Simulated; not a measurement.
# Bare RuAl wire along [100], square section, 8 atoms a period

Level of theory: PBE (plane waves to 420 eV, PAW). Mesh 1×1×20. No spin polarisation, so a magnetic state wasn't tested. One-dimensional cell, images about 11 Å apart. An idealised model, cut from the bulk lattice. Symmetry and one short period hold its shape; lower forms weren't sought. Buckling under compression is shut out by symmetry and the short period.

```
Item                                                                                                                  Result
--------------------------------------------------------------------  ------------------------------------------------------
period along the axis (8 atoms)                                                                                      2.627 Å
largest distance between nuclei across the axis                                                                       6.64 Å
energy over the bulk AlRu                                                                                     +1322 meV/atom
PBE gap                                                                                                 none (under 0.01 eV)
crossings of the Fermi level between Γ and the zone edge (49 points)  10, each for both spins (ideal conductance 10 × 2e²/h)
work function (PBE)                                                                                                  4.31 eV
axial stiffness dF/dε                                                                                                 107 nN
```

```xyz
8
Lattice="15.5000 0.0000 0.0000 0.0000 15.5000 0.0000 0.0000 0.0000 2.6274" Properties=species:S:1:pos:R:3 pbc="T T T"
Al     5.1362     5.1362     1.3137
Al     5.7151     8.7574     1.3137
Ru     6.6212     6.6212     0.0000
Ru     7.4011    10.2673     0.0000
Al     8.7574     5.7151     1.3137
Al     8.2714     8.2714     1.3137
Ru    10.2673     7.4011     0.0000
Ru     9.8302     9.8302     0.0000
```
